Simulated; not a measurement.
Consider the following.

End structure of the (331) surface of diamond, one Cl, on a one-bond C at depth 0.8 Å (bottom of the slab: built like the top, H on every dangling bond, free):

```xyz
51
Lattice="5.0509 0.0000 0.0000 1.2627 5.5041 0.0000 0.0000 0.0000 26.5000" Properties=species:S:1:pos:R:3 pbc="T T T"
C      1.2628     2.5920     9.1830
C      3.7882     2.5920     9.1831
C      5.0509     3.4317     9.3664
C      2.5255     3.4315     9.3673
C      5.0510     0.5989    10.0125
C      2.5254     0.5989    10.0124
C      3.7882     1.4467    10.1962
C      1.2627     1.4468    10.1960
C      5.0509     4.0558    10.7842
C      2.5255     4.0556    10.7852
C      3.7882     4.9226    10.9921
C      1.2627     4.9226    10.9921
C      3.7884     2.0328    11.6246
C      1.2625     2.0327    11.6244
C      2.5254     2.9003    11.8233
C      5.0510     2.9014    11.8224
C      2.5255     0.0000    12.4366
C      0.0000     0.0000    12.4366
C      1.2627     0.8691    12.6414
C      3.7882     0.8691    12.6414
C      2.5255     3.4763    13.2560
C      5.0509     3.4763    13.2560
C      1.2627     4.3454    13.4608
C      3.7882     4.3454    13.4608
C      1.2627     1.4485    14.0753
C      3.7882     1.4485    14.0753
C      5.0509     2.3175    14.2802
C      2.5255     2.3175    14.2802
C      1.2633     4.9351    14.8995
C      3.7876     4.9311    14.8967
C      3.7836     0.2970    15.0946
C      1.2674     0.2983    15.0926
C      5.0503     2.8885    15.7192
C      2.5260     2.8930    15.7365
C      3.7885     3.7216    15.9326
C      1.2624     3.7199    15.9313
C      3.7982     0.9565    16.6325
C      1.2530     0.9552    16.6233
C      2.5247     1.7701    16.7834
C      5.0509     1.7389    16.6518
C      3.7899     4.5164    17.1945
C      1.2615     4.5149    17.1883
C      2.5225     5.1826    17.3634
C      5.0539     5.1747    17.3677
H      1.2631     2.1578     8.1638
H      3.7878     2.1577     8.1639
H      5.0509     4.2225     8.6026
H      2.5255     4.2230     8.6042
H      5.0509     0.2345     8.9726
H      2.5256     0.2345     8.9724
Cl     2.5175     2.2945    18.5312
```

Model: 51-atom slab, 10.3 Å thick at the start with caps and adatoms (thin: gaps and levels are the slab's own), 5x4x1 mesh, Fermi-Dirac 0.025 eV, dipole correction, 12 atoms held, the rest relaxed; no symmetry held; spin-polarised, ending with about 1.0 μB a cell; orders that need a larger cell were not tried, no spin-orbit, no U. It is one candidate, not shown to be the stable structure of the face.

Problem. Predict the gap of the slab on its k-mesh from PBE run with an electronic-structure code.

Solution. 0.60 eV

Problem. What is the computed highest filled level below the top vacuum level (PBE)?

Solution. 5.44 eV
